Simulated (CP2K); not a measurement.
# How a calculation on Rb3Cd (Fm-3m, 4 atoms in the cell) responds to its settings

```xyz
4
Lattice="7.0725 0.0000 0.0000 3.5362 6.1250 0.0000 3.5362 2.0417 5.7747" Properties=species:S:1:pos:R:3 pbc="T T T"
Rb     3.5362     2.0417     1.4437
Rb    10.6087     6.1250     4.3310
Rb     7.0725     4.0833     2.8873
Cd     0.0000     0.0000     0.0000
```

Base run A: LDA (Pade form), GPW, DZVP-MOLOPT-SR-GTH basis, GTH-PADE potentials (GTH_POTENTIALS) (CP2K 2026.2), self-consistent single point.

Its settings: CUTOFF = 500 Ry; REL_CUTOFF = 40 Ry; SMEAR/METHOD = FERMI_DIRAC; ELECTRONIC_TEMPERATURE = 1578.21 K; KPOINTS/SCHEME = MONKHORST-PACK 4 4 4; XC_FUNCTIONAL = PADE; Rb/BASIS_SET = DZVP-MOLOPT-SR-GTH; Rb/POTENTIAL = GTH-PADE-q9; Cd/BASIS_SET = DZVP-MOLOPT-SR-GTH; Cd/POTENTIAL = GTH-PADE-q12; METHOD = GPW; EPS_DEFAULT = 1e-11; NGRIDS = 5; SCF_GUESS = ATOMIC; EPS_SCF = 1e-07; MAX_SCF = 100; ADDED_MOS = 7; MIXING/METHOD = BROYDEN_MIXING; MIXING/ALPHA = 0.3; MIXING/NBUFFER = 8.

The starting cell comes from a database of computed structures (which also holds hypothetical and non-ambient phases and stackings), without a prior relaxation at this level. Values carry the incompleteness of an atom-centred basis.

ΔF is the free energy per atom less that of run A. By symmetry every force in this structure is zero: the small forces in the table are an artefact of the shifted 4 4 4 k-mesh, which breaks the cubic symmetry. 

Runs:
- B: lattice scaled by 0.97
- C: lattice scaled by 0.97; CUTOFF: 500 Ry → 300 Ry
- D: lattice scaled by 0.985
- E: lattice scaled by 0.985; CUTOFF: 500 Ry → 300 Ry
- F: lattice scaled by 1.015
- G: lattice scaled by 1.015; CUTOFF: 500 Ry → 300 Ry
- H: lattice scaled by 1.03
- I: lattice scaled by 1.03; CUTOFF: 500 Ry → 300 Ry
- J: CUTOFF: 500 Ry → 300 Ry

| run | ΔF (meV/atom) | pressure (GPa) | largest force (eV/Å) |
|---|---|---|---|
| A | 0.00 | -0.76 | 0.004 |
| B | -22.6 | -0.54 | 0.003 |
| C | -22.6 | -0.54 | 0.003 |
| D | -12.4 | -0.67 | 0.004 |
| E | -12.4 | -0.67 | 0.004 |
| F | 14.3 | -0.83 | 0.004 |
| G | 14.3 | -0.83 | 0.004 |
| H | 30.0 | -0.88 | 0.004 |
| I | 30.0 | -0.88 | 0.004 |
| J | 0.01 | -0.76 | 0.004 |

Run F against A: The free energy rises by 14.3 meV/atom, the pressure becomes more negative (-0.76 to -0.83 GPa) and the largest force stays at 0.004 eV/Å.

Run G against A: The free energy goes up by 14.3 meV/atom, the pressure becomes more negative (-0.76 to -0.83 GPa) and the largest force stays at 0.004 eV/Å.

Run D against A: The free energy falls by 12.4 meV/atom, the pressure becomes less negative (-0.76 to -0.67 GPa) and the largest force stays at 0.004 eV/Å.
